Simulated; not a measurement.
AgCl (rock salt), {100} plane, cut in the gap of 2.81 Å between AgCl and AgCl layers, slip along 1/2<110>. One fault in a tilted periodic cell of 6 layers (16.835 Å high, held); atoms relax along the normal alone, which with the held height raises the peaks somewhat. Slip vector 3.968 Å long. k-points: Γ-centred 7×7×2 mesh; occupations: Fermi-Dirac, 0.050 eV; spin polarisation not allowed. Scalar-relativistic, no spin-orbit coupling.

Problem. Estimate the shape of the fault-energy line (peak, inner minima, steepest slope) that PBE returns for this input.

Solution. 
- highest fault energy on the line = 198 mJ/m² at 0.50 of the slip
- inner minima (faults that can rest on this line) = none on the points computed
- steepest rise (ideal shear stress of rigid slip, from neighbouring points) = 1.5 GPa
- pressure of the held cell at the peak = -0.53 GPa
(fraction of slip, γ (mJ/m²)): (0.000, 0); (0.083, 12); (0.167, 43); (0.250, 86); (0.333, 137); (0.417, 181); (0.500, 198); (0.583, 181); (0.667, 137); (0.750, 86); (0.833, 43); (0.917, 12)
